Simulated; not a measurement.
Start of a relaxation of bcc V (0 0 1) on zinc-blende ZnSe (0 0 1) (film strained to the substrate, started from cuts of the bulks and a machine-learned relaxation; slabs Se5Zn6 and V16, which can lie off the formulas), prepared with a machine-learned potential:

```yaml
crystal:
  lattice:
    - [4.05491, 0.00000, -0.04813]
    - [0.00000, 4.05491, 0.11549]
    - [-0.02812, 0.87810, 28.64528]
  atoms:
    - { symbol: Se, position: [0.90721, 0.51010, 0.07721] }
    - { symbol: Se, position: [0.94307, 0.44204, 0.28102] }
    - { symbol: Se, position: [0.43272, 0.98002, 0.17987] }
    - { symbol: Se, position: [0.97949, 0.33299, 0.48396] }
    - { symbol: Se, position: [0.45716, 0.89991, 0.38184] }
    - { symbol: Zn, position: [0.92757, 0.98741, 0.12954] }
    - { symbol: Zn, position: [0.40196, 0.63442, 0.02966] }
    - { symbol: Zn, position: [0.95060, 0.92222, 0.33041] }
    - { symbol: Zn, position: [0.43764, 0.46055, 0.23142] }
    - { symbol: Zn, position: [0.83322, 0.80929, 0.52903] }
    - { symbol: Zn, position: [0.47618, 0.37725, 0.43192] }
    - { symbol: V, position: [0.37066, 0.25812, 0.64130] }
    - { symbol: V, position: [0.87075, 0.75934, 0.63961] }
    - { symbol: V, position: [0.35574, 0.77948, 0.58743] }
    - { symbol: V, position: [0.86093, 0.28248, 0.58362] }
    - { symbol: V, position: [0.38369, 0.21604, 0.75147] }
    - { symbol: V, position: [0.88345, 0.71583, 0.75148] }
    - { symbol: V, position: [0.37894, 0.73706, 0.69631] }
    - { symbol: V, position: [0.87836, 0.23666, 0.69645] }
    - { symbol: V, position: [0.39139, 0.17274, 0.86228] }
    - { symbol: V, position: [0.89140, 0.67296, 0.86213] }
    - { symbol: V, position: [0.38793, 0.69369, 0.80690] }
    - { symbol: V, position: [0.88812, 0.19350, 0.80694] }
    - { symbol: V, position: [0.39674, 0.14387, 0.97101] }
    - { symbol: V, position: [0.89724, 0.63831, 0.97499] }
    - { symbol: V, position: [0.39426, 0.65472, 0.91886] }
    - { symbol: V, position: [0.89413, 0.15564, 0.91715] }
```

Computed with PBE (plane waves to 420 eV, PAW). Spin–orbit coupling is left out; the runs are not spin-polarised. Its k-point mesh 8×8×1, Fermi–Dirac width 0.05 eV.

Held fixed: cell quantities a, b, gamma; free forces relaxed under 0.04 eV/Å.

Question: What does it relax into, and how much energy is released?

Answer: The energy falls by 0.480 eV, and the end has space group P1.

```yaml
crystal:
  lattice:
    - [4.05506, -0.00057, -0.03237]
    - [0.00063, 4.05261, 0.17888]
    - [0.09067, 1.30726, 29.28339]
  atoms:
    - { symbol: Se, position: [0.90484, 0.60023, 0.08283] }
    - { symbol: Se, position: [0.91115, 0.47274, 0.27971] }
    - { symbol: Se, position: [0.40757, 0.03562, 0.18147] }
    - { symbol: Se, position: [0.92083, 0.34801, 0.47664] }
    - { symbol: Se, position: [0.41450, 0.90977, 0.37796] }
    - { symbol: Zn, position: [0.90575, 0.06861, 0.13240] }
    - { symbol: Zn, position: [0.40399, 0.60250, 0.03212] }
    - { symbol: Zn, position: [0.91255, 0.94126, 0.32879] }
    - { symbol: Zn, position: [0.40943, 0.50390, 0.23065] }
    - { symbol: Zn, position: [0.88937, 0.81678, 0.52746] }
    - { symbol: Zn, position: [0.41977, 0.37824, 0.42704] }
    - { symbol: V, position: [0.39303, 0.25047, 0.64513] }
    - { symbol: V, position: [0.89882, 0.75085, 0.64614] }
    - { symbol: V, position: [0.42041, 0.77324, 0.59543] }
    - { symbol: V, position: [0.87524, 0.28025, 0.59141] }
    - { symbol: V, position: [0.39543, 0.18344, 0.75342] }
    - { symbol: V, position: [0.89756, 0.68451, 0.75272] }
    - { symbol: V, position: [0.39882, 0.71981, 0.69826] }
    - { symbol: V, position: [0.89430, 0.21999, 0.69849] }
    - { symbol: V, position: [0.39863, 0.12717, 0.86084] }
    - { symbol: V, position: [0.89905, 0.63185, 0.86061] }
    - { symbol: V, position: [0.39735, 0.65124, 0.80680] }
    - { symbol: V, position: [0.89751, 0.14861, 0.80668] }
    - { symbol: V, position: [0.39927, 0.16022, 0.96423] }
    - { symbol: V, position: [0.90451, 0.65378, 0.96873] }
    - { symbol: V, position: [0.40109, 0.62871, 0.91337] }
    - { symbol: V, position: [0.89977, 0.12489, 0.91445] }
```
